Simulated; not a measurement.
KZnF3, response to strain

Consider KZnF3 in the cubic perovskite structure (space group Pm-3m, No. 221; a = 4.127 Å). Axes: x, y, z lie along the cube axes.

Strains are applied to the cell and any free atomic positions relax; under biaxial strain the out-of-plane vector relaxes too.

Computed with PBE, spin-orbit coupling left out.

```json
[
 {"case": "base", "out-of-plane strain": "–", "hole mass": "–", "smallest direct gap": "5.22 eV"},
 {"case": "biaxial strain +0.60 %, plane normal [001], relaxed out of plane", "out-of-plane strain": "(withheld)", "hole mass": "0.58 mₑ out of plane, 2.2 mₑ in plane (at R)", "smallest direct gap": "(withheld)"},
 {"case": "biaxial strain +1.20 %, plane normal [001], relaxed out of plane", "out-of-plane strain": "-0.93 %", "hole mass": "0.58 mₑ out of plane, 1.8 mₑ in plane (at R)", "smallest direct gap": "(withheld)"},
 {"case": "biaxial strain +1.80 %, plane normal [001], relaxed out of plane", "out-of-plane strain": "(withheld)", "hole mass": "0.59 mₑ out of plane, 2.1 mₑ in plane (at R)", "smallest direct gap": "5.04 eV"},
 {"case": "biaxial strain +2.40 %, plane normal [001], relaxed out of plane", "out-of-plane strain": "-1.80 %", "hole mass": "0.60 mₑ out of plane, 2.1 mₑ in plane (at R)", "smallest direct gap": "4.97 eV"},
 {"case": "biaxial strain +3.00 %, plane normal [001], relaxed out of plane", "out-of-plane strain": "-2.20 %", "hole mass": "0.61 mₑ out of plane, 2.0 mₑ in plane (at R)", "smallest direct gap": "4.91 eV"}
]
```

What belongs in the blanks?


- biaxial strain +0.60 %, plane normal [001], relaxed out of plane, out-of-plane strain: -0.47 %
- biaxial strain +0.60 %, plane normal [001], relaxed out of plane, smallest direct gap: 5.16 eV
- biaxial strain +1.20 %, plane normal [001], relaxed out of plane, smallest direct gap: 5.10 eV
- biaxial strain +1.80 %, plane normal [001], relaxed out of plane, out-of-plane strain: -1.37 %

Effective masses come from finite differences of ±0.01 Å⁻¹. The in-plane hole masses are rough, and their scatter between 1.8 and 2.2 mₑ is no trend with strain. A single in-plane figure also hides a strong dependence on direction: in the unstrained cube, the top valence band at R is nearly flat along [100] and has about 2.3 mₑ along [110]. No phonon test of stability was made. Many cubic perovskites are stable only at high temperature; tilts and polar distortions were not tested.
